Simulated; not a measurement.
The parent structure is GaCuSe$_{2}$ in the chalcopyrite structure (space group I-42d, No. 122; a = 5.508 Å, c = 10.962 Å). Axes: x, y, z lie along a, b, c of the conventional cell.

Computed with LDA, PAW, 420 eV (without spin-orbit coupling).

Perturbation: an isotropic linear strain of −2.25 %, atoms relaxed at fixed cell.

Question: Predict the stress tensor and what it implies for the stiffness.

Answer: Stress of the strained cell less that of the base (GPa, compression positive):
```
   6.27    0.00    0.00
   0.00    6.27    0.00
   0.00    0.00    6.24
```

Then B = −ΔP/(ΔV/V₀) with ΔV/V₀ = -0.0660 gives secant stiffness values (nonlinear terms included at this strain): B (at held cell shape, above the free-shape value) ≈ 95 GPa.

As a check, the harmonic strain energy −½ V₀ Δσ:ε is 27 meV/atom; the computed energy rise is 25 meV/atom.

No phonon test of stability was made. All final runs are without spin polarisation.
